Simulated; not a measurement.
Starting geometry of a relaxation of a model of amorphous Ga$_{24}$O$_{37}$Ca, as a machine-learned potential (CHGNet) left it. It is a model cell: composition and starting density were chosen by hand, and all elements were melted together.

```yaml
crystal:
  lattice:
    - [9.18645, 0.00000, 0.00000]
    - [0.00000, 9.18645, 0.00000]
    - [0.00000, 0.00000, 9.18645]
  atoms:
    - { symbol: Ga, position: [0.08666, 0.42134, 0.68028] }
    - { symbol: Ga, position: [0.73129, 0.34782, 0.86556] }
    - { symbol: Ga, position: [0.41809, 0.38351, 0.77305] }
    - { symbol: Ga, position: [0.46002, 0.17414, 0.03680] }
    - { symbol: Ga, position: [0.24094, 0.01512, 0.25536] }
    - { symbol: Ga, position: [0.29341, 0.07061, 0.60670] }
    - { symbol: Ga, position: [0.87051, 0.92017, 0.34738] }
    - { symbol: Ga, position: [0.09339, 0.92386, 0.84696] }
    - { symbol: Ga, position: [0.78293, 0.39838, 0.56614] }
    - { symbol: Ga, position: [0.11887, 0.81250, 0.50505] }
    - { symbol: Ga, position: [0.11209, 0.26124, 0.02955] }
    - { symbol: Ga, position: [0.79049, 0.70504, 0.02510] }
    - { symbol: Ga, position: [0.83402, 0.05531, 0.97661] }
    - { symbol: Ga, position: [0.32482, 0.67280, 0.26444] }
    - { symbol: Ga, position: [0.86687, 0.69023, 0.70752] }
    - { symbol: Ga, position: [0.46500, 0.76662, 0.88472] }
    - { symbol: Ga, position: [0.55953, 0.05483, 0.75942] }
    - { symbol: Ga, position: [0.04479, 0.23746, 0.38546] }
    - { symbol: Ga, position: [0.19653, 0.60733, 0.90987] }
    - { symbol: Ga, position: [0.68324, 0.60976, 0.35765] }
    - { symbol: Ga, position: [0.73872, 0.23466, 0.24231] }
    - { symbol: Ga, position: [0.03961, 0.54563, 0.26036] }
    - { symbol: Ga, position: [0.52012, 0.86944, 0.51935] }
    - { symbol: Ga, position: [0.57661, 0.91365, 0.16464] }
    - { symbol: O, position: [0.25152, 0.81436, 0.90499] }
    - { symbol: O, position: [0.11347, 0.98982, 0.65914] }
    - { symbol: O, position: [0.60242, 0.35914, 0.67393] }
    - { symbol: O, position: [0.07749, 0.91175, 0.31026] }
    - { symbol: O, position: [0.05464, 0.34473, 0.20822] }
    - { symbol: O, position: [0.31886, 0.86233, 0.52562] }
    - { symbol: O, position: [0.91638, 0.82135, 0.52777] }
    - { symbol: O, position: [0.79408, 0.92512, 0.13730] }
    - { symbol: O, position: [0.23242, 0.15546, 0.41444] }
    - { symbol: O, position: [0.65446, 0.83373, 0.36708] }
    - { symbol: O, position: [0.48183, 0.56877, 0.33345] }
    - { symbol: O, position: [0.27915, 0.37709, 0.61827] }
    - { symbol: O, position: [0.89789, 0.83428, 0.87507] }
    - { symbol: O, position: [0.89515, 0.34380, 0.72803] }
    - { symbol: O, position: [0.16567, 0.63715, 0.39543] }
    - { symbol: O, position: [0.06875, 0.62630, 0.72377] }
    - { symbol: O, position: [0.15222, 0.39903, 0.89169] }
    - { symbol: O, position: [0.37393, 0.15303, 0.78454] }
    - { symbol: O, position: [0.03507, 0.08222, 0.96341] }
    - { symbol: O, position: [0.75123, 0.60069, 0.55573] }
    - { symbol: O, position: [0.18773, 0.60857, 0.11980] }
    - { symbol: O, position: [0.27324, 0.15921, 0.11338] }
    - { symbol: O, position: [0.69812, 0.38373, 0.37265] }
    - { symbol: O, position: [0.84900, 0.62485, 0.21755] }
    - { symbol: O, position: [0.80849, 0.25543, 0.05488] }
    - { symbol: O, position: [0.58700, 0.73136, 0.05149] }
    - { symbol: O, position: [0.56642, 0.84401, 0.72114] }
    - { symbol: O, position: [0.78659, 0.56822, 0.87453] }
    - { symbol: O, position: [0.99313, 0.40528, 0.48118] }
    - { symbol: O, position: [0.38877, 0.58158, 0.83641] }
    - { symbol: O, position: [0.37953, 0.86938, 0.23073] }
    - { symbol: O, position: [0.50906, 0.07440, 0.54875] }
    - { symbol: O, position: [0.53045, 0.34081, 0.95280] }
    - { symbol: O, position: [0.73595, 0.12562, 0.81532] }
    - { symbol: O, position: [0.56161, 0.13250, 0.22153] }
    - { symbol: O, position: [0.86999, 0.12738, 0.36516] }
    - { symbol: O, position: [0.51785, 0.99003, 0.97284] }
    - { symbol: Ca, position: [0.45127, 0.32923, 0.43967] }
```

All values below come from PBE, scalar-relativistic without spin-orbit coupling (plane waves to 420 eV, PAW). Sampling: the zone centre alone; Fermi-Dirac width 0.02 eV; no spin polarisation. The cell may change its shape at fixed volume.

Neighbours within Ga-Ga 2.68 Å, Ga-O 2.42 Å, Ga-Ca 3.28 Å, O-O 1.58 Å, O-Ca 2.90 Å, Ca-Ca 3.87 Å count as bonded. Two cations that share two anions don't count as bonded, nor two that share one unless they lie closer than Ga-Ga 2.61 Å, Ga-Ca 3.19 Å, Ca-Ca 3.77 Å.

Question: What does the relaxation do?

Answer: The energy falls by 8 meV/atom in 12 steps, and the largest force component goes from 0.29 to 0.019 eV/Å. Self-consistency was reached. Stress components of up to 1.9 GPa stay. Mean coordination at one set of cut-offs (metal atoms count anions alone where O, N, F or Cl are present): Ga 4.71 to 4.71, O 3.24 to 3.22, Ca 7.00 to 6.00.

Question: How do the atoms move (Å, apart from the cell's own change and a common shift)?

Answer: 
```tsv
atom	dx	dy	dz
Ga4	-0.09	-0.15	-0.24
Ga3	0.08	0.26	0.01
O37	0.05	-0.18	0.02
Ga10	0.01	-0.14	0.12
O59	0.01	-0.09	-0.16
O30	-0.03	0.02	0.17
Ga13	-0.01	0.14	0.10
O42	0.06	-0.14	-0.04
O44	0.05	-0.10	-0.10
O54	0.03	0.14	0.02
Ga17	0.08	0.01	-0.12
O61	-0.01	-0.14	-0.04
O36	0.04	0.13	0.04
Ga6	-0.05	-0.11	0.06
Ga16	-0.01	0.13	0.02
Ga22	-0.02	-0.09	0.10
Ga12	-0.01	-0.11	-0.07
Ga8	-0.07	0.01	0.10
O56	0.02	0.02	-0.11
O52	-0.09	-0.05	-0.05
O47	-0.06	-0.06	-0.07
O40	0.04	0.04	-0.10
O32	0.02	0.09	0.06
O51	0.10	0.05	-0.02
O53	0.04	-0.02	-0.10
Ga20	-0.06	0.04	-0.08
O26	-0.09	0.00	0.05
O55	0.01	0.02	0.09
O50	0.05	-0.02	0.08
Ga9	0.00	-0.05	-0.08
O49	0.06	0.07	-0.01
Ga1	0.04	0.07	-0.03
O28	0.02	0.05	0.07
Ga5	0.04	0.01	0.07
Ga14	-0.07	0.04	0.02
Ga21	-0.08	-0.02	-0.02
O25	-0.04	-0.02	0.07
Ga23	-0.02	0.06	-0.05
O35	-0.06	0.03	0.05
O45	-0.04	-0.06	0.03
Ga15	-0.03	-0.05	-0.05
O57	-0.04	-0.04	-0.03
O38	0.04	0.05	-0.01
Ca62	-0.04	0.00	0.05
Ga7	0.04	0.05	0.03
O41	0.05	0.05	0.00
O39	-0.03	0.04	0.04
O29	0.06	-0.03	-0.01
Ga24	0.05	-0.02	0.02
O33	0.00	0.01	0.06
O27	-0.01	0.04	-0.04
Ga18	-0.01	-0.05	0.02
O60	-0.03	0.01	0.04
O58	0.01	0.05	0.00
Ga2	0.00	0.04	-0.03
O31	-0.01	-0.02	0.04
O43	0.00	0.01	0.04
O48	0.00	-0.03	-0.02
Ga19	0.02	0.02	0.01
O34	-0.01	-0.02	0.01
Ga11	-0.02	0.01	0.00
O46	0.02	0.00	-0.01
```
